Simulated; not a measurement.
Step 1 of the relaxation of Pt on the Ir site in fcc Ir, charge 0: positions (Å) and forces (eV/Å). Method: PBE, PAW (plane waves to 420 eV). 6×6×6 shifted k-points, no spin polarisation. The relaxation began from host sites. No random moves were made, so the site's symmetry is held.

```
32
Lattice="7.7420 0.0000 0.0000 0.0000 7.7420 0.0000 0.0000 0.0000 7.7420" Properties=species:S:1:pos:R:3:forces:R:3 pbc="T T T"
Pt     0.0000     0.0000     0.0000    0.0000    0.0000    0.0000
Ir     0.0000     1.9355     1.9355    0.0000    0.3154    0.3154
Ir     1.9355     0.0000     1.9355    0.3154    0.0000    0.3154
Ir     1.9355     1.9355     0.0000    0.3154    0.3154    0.0000
Ir     0.0000     0.0000     3.8710    0.0000    0.0000    0.0000
Ir     0.0000     1.9355     5.8065    0.0000    0.3154   -0.3154
Ir     1.9355     0.0000     5.8065    0.3154    0.0000   -0.3154
Ir     1.9355     1.9355     3.8710    0.0204    0.0204    0.0000
Ir     0.0000     3.8710     0.0000    0.0000    0.0000    0.0000
Ir     0.0000     5.8065     1.9355    0.0000   -0.3154    0.3154
Ir     1.9355     3.8710     1.9355    0.0204    0.0000    0.0204
Ir     1.9355     5.8065     0.0000    0.3154   -0.3154    0.0000
Ir     0.0000     3.8710     3.8710    0.0000    0.0000    0.0000
Ir     0.0000     5.8065     5.8065    0.0000   -0.3154   -0.3154
Ir     1.9355     3.8710     5.8065    0.0204    0.0000   -0.0204
Ir     1.9355     5.8065     3.8710    0.0204   -0.0204    0.0000
Ir     3.8710     0.0000     0.0000    0.0000    0.0000    0.0000
Ir     3.8710     1.9355     1.9355    0.0000    0.0204    0.0204
Ir     5.8065     0.0000     1.9355   -0.3154    0.0000    0.3154
Ir     5.8065     1.9355     0.0000   -0.3154    0.3154    0.0000
Ir     3.8710     0.0000     3.8710    0.0000    0.0000    0.0000
Ir     3.8710     1.9355     5.8065    0.0000    0.0204   -0.0204
Ir     5.8065     0.0000     5.8065   -0.3154    0.0000   -0.3154
Ir     5.8065     1.9355     3.8710   -0.0204    0.0204    0.0000
Ir     3.8710     3.8710     0.0000    0.0000    0.0000    0.0000
Ir     3.8710     5.8065     1.9355    0.0000   -0.0204    0.0204
Ir     5.8065     3.8710     1.9355   -0.0204    0.0000    0.0204
Ir     5.8065     5.8065     0.0000   -0.3154   -0.3154    0.0000
Ir     3.8710     3.8710     3.8710    0.0000    0.0000    0.0000
Ir     3.8710     5.8065     5.8065    0.0000   -0.0204   -0.0204
Ir     5.8065     3.8710     5.8065   -0.0204    0.0000   -0.0204
Ir     5.8065     5.8065     3.8710   -0.0204   -0.0204    0.0000
```

The cell's energy here lies 0.056 eV above the relaxed end, reached after 3 steps.
